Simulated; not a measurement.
A calculation on ZrTeSe (P4/nmm, No. 129, 6 atoms in the cell; start mp-1120787) returned lattice constant a 4.319 Å, lattice parameter c 7.526 Å, bulk modulus 63.5 GPa, cohesive energy 4.92 eV/atom.

Which level of theory produced these numbers?
A. LDA
B. r²SCAN
C. PBE
D. PBEsol

D, PBEsol

The others give: r²SCAN 4.607 Å, 7.211 Å, 58.8 GPa, 4.33 eV/atom; PBE 4.600 Å, 7.247 Å, 57.3 GPa, 4.42 eV/atom; LDA 4.280 Å, 7.493 Å, 64.8 GPa, 5.46 eV/atom.

Unless a cell is named, each level is at its own relaxed cell (LDA 22.88, PBE 25.55, PBEsol 23.40, r²SCAN 25.50 Å³/atom). LDA and PBEsol end in a cell with a shorter a and a longer c than PBE and r²SCAN do. These may be two separate minima of the same symmetry, so the jump between the two pairs needn't be the functionals' usual difference in bond length.

Caveats: the bulk modulus is −V dP/dV from two relaxed cells at ±2 % in volume (r²SCAN, PBE, LDA, PBEsol); the relaxation could not lower the start's symmetry, so the cell can be a saddle point above a distorted one (r²SCAN, PBE, LDA, PBEsol). The program's density-functional and Hartree–Fock values are scalar-relativistic unless marked +SOC, with PAW data made under PBE.

A start named mp-… is a Materials Project structure, which need not be a measured phase.
